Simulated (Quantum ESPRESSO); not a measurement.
## Habitual settings against a tight run: the (001) slab of BaF2 (cut from a parent of space group no. 225; 12 atoms in the cell)

Self-consistent single point.

```xyz
12
Lattice="4.3367 0.0000 0.0000 -4.3367 4.3367 0.0000 0.0000 0.0000 26.8950" Properties=species:S:1:pos:R:3 pbc="T T T"
Ba     0.0000     0.0000    12.6693
Ba     2.1683     2.1683     9.5564
Ba     0.0000     0.0000    18.8950
Ba     2.1683     2.1683    15.7822
F      2.1683     0.0000    11.1129
F      0.0000     2.1683    11.1129
F      0.0000     2.1683     8.0000
F      2.1683     0.0000     8.0000
F      2.1683     0.0000    17.3386
F      0.0000     2.1683    17.3386
F      0.0000     2.1683    14.2257
F      2.1683     0.0000    14.2257
```

Computed with PBE, GBRV 1.5 ultrasoft (PBE) pseudopotentials (plane waves; Quantum ESPRESSO).

Base settings: ecutwfc = 40 Ry; ecutrho = 200 Ry; occupations = smearing; smearing = fermi-dirac; degauss = 0.0073499 Ry; potentials = {Ba: ba_pbe_v1.uspp.F.UPF, F: f_pbe_v1.4.uspp.F.UPF}; K_POINTS = automatic 5 5 1 0 0 0; conv_thr = 1e-08 Ry; mixing_beta = 0.3.

Tight run (finer mesh or higher cutoff; not a proven limit): ecutwfc: 40 Ry → 56 Ry; ecutrho: 200 Ry → 280 Ry; conv_thr: 1e-08 Ry → 7.3e-11 Ry; K_POINTS: automatic 5 5 1 0 0 0 → automatic 7 7 1 0 0 0. It gave Fermi level (on the code's own zero) -0.26 eV; pressure averaged over the cell with its vacuum 0.89 GPa; largest force (vector length) 1.986 eV/Å.

Quick runs, as changes from the base:
- A: the base itself
- B: ecutwfc: 40 Ry → 32 Ry; ecutrho: 200 Ry → 160 Ry; smearing: fermi-dirac → marzari-vanderbilt; degauss: 0.0073499 Ry → 0.019992 Ry; K_POINTS: automatic 5 5 1 0 0 0 → automatic 6 6 1 0 0 0
- C: ecutwfc: 40 Ry → 20 Ry; ecutrho: 200 Ry → 100 Ry; smearing: fermi-dirac → gaussian; degauss: 0.0073499 Ry → 0.0099958 Ry; K_POINTS: automatic 5 5 1 0 0 0 → automatic 4 4 1 0 0 0
- D: ecutwfc: 40 Ry → 24 Ry; ecutrho: 200 Ry → 120 Ry; K_POINTS: automatic 5 5 1 0 0 0 → automatic 3 3 1 0 0 0
- E: degauss: 0.0073499 Ry → 0.019992 Ry; conv_thr: 1e-08 Ry → 7.3e-06 Ry; K_POINTS: automatic 5 5 1 0 0 0 → automatic 4 4 1 0 0 0

Energies are extrapolated to zero smearing width, which holds to low order in the width alone (under cold and Methfessel-Paxton smearing the free energy itself is taken).

The count of work is k-points × plane waves × bands × iterations; it is no time. Core times come from one kind of shared machine and are given to one figure; runs under 30 s give none.

The starting cell comes from a database of computed structures (which also holds hypothetical and non-ambient phases and stackings), without a prior relaxation at this level. The slab is cut from that crystal, and its faces are unrelaxed. Its lattice was rescaled in the plane by a random factor within 2.5 % of one. Spin polarisation is off, though cut faces can carry moments; the slab shows no gap. The two faces of this cut differ, and no dipole correction was used. In the base run, forces exceed 1 eV/Å.

| run | energy less tight (meV/atom) | largest miss in a force vector (eV/Å) | count of work / tight | core time / tight (rough) |
|---|---|---|---|---|
| A | 2.9 | 0.005 | 0.32 | 0.4 |
| B | 88.8 | 0.058 | 0.70 | 0.7 |
| C | 2983.4 | 0.090 | 0.16 | 0.2 |
| D | 981.4 | 0.044 | 0.091 | 0.1 |
| E | -10.3 | 0.183 | 0.28 | 0.4 |

Among the runs at the tight run's level, the energy misses run from 2.9 to 2983.4 meV/atom.

Left out of this page: 1 run of the series outside the window shown, repeating another row's setting, or not comparable.
